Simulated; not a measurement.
We consider A15 Cr₃Si, described by PBEsol-D3(BJ) (plane waves, PAW).

Settings: plane-wave cutoff 520 eV, 12×12×12 k mesh, Fermi–Dirac smearing 0.05 eV, no spin polarisation, scalar-relativistic PAW data made under PBE.

Pressure at four volumes; x = ln(V/10.843 Å³). One pressure is withheld.

```csv
V (Å³/atom),x,P (GPa)
10.192,-0.0619,19.85
10.843,0.0000,-0.01
11.277,0.0392,-10.20
11.494,0.0583,?
```

Pass a parabola P(x) through the three rows shown, estimate the bulk modulus and its pressure derivative near zero pressure, and predict the withheld pressure.

Slopes between the rows: (-0.01 − (19.85))/(0.0000 − (-0.0619)) = -320.84 and (-10.20 − (-0.01))/(0.0392 − (0.0000)) = -259.95 GPa. Their difference over the span 0.1011 is c = 60.89/0.1011 = 602.3 GPa, so P(x) = 19.85 + (-320.84)(x − (-0.0619)) + 602.3 (x − (-0.0619))(x − (0.0000)). At the middle row B = −dP/dx = −[-320.84 + 602.3 × 0.0619] = 283.6 GPa, and B′ = dB/dP = 2c/B = 4.2. At x = 0.0583 the parabola gives -14.49 GPa; the run gives -14.55 GPa. The Birch–Murnaghan fit to the energies at all volumes has B0 = 282 GPa and B′ = 4.2.
